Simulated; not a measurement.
Take KMgF₃ in the cubic perovskite structure (space group Pm-3m, No. 221; a = 4.0541 Å) as the base. Axes: x, y, z lie along the cube axes.

Calculations: PBE, no spin-orbit coupling.

Before the change:

Band gap: 6.96 eV
Smallest direct gap: 7.28 eV

Now apply this change: uniaxial strain ε_zz = −3.00 %, all other strain components held at zero, atoms relaxed at fixed cell.

Estimate the effect on the energy relative to the base.

The energy rises by 5.1 meV/atom.

How does this affect the stress?

The stress (xx, yy, zz, yz, xz, xy; compression positive) is (1.26, 1.26, 4.29, 0.00, 0.00, 0.00) GPa.

Estimate the effect on the band gap.

The band gap grows by 0.21 eV, from 6.96 eV to 7.17 eV.

Estimate the effect on the smallest direct gap.

The smallest direct gap increases by 0.22 eV to 7.50 eV.

Whether these cells are dynamically stable was not tested.
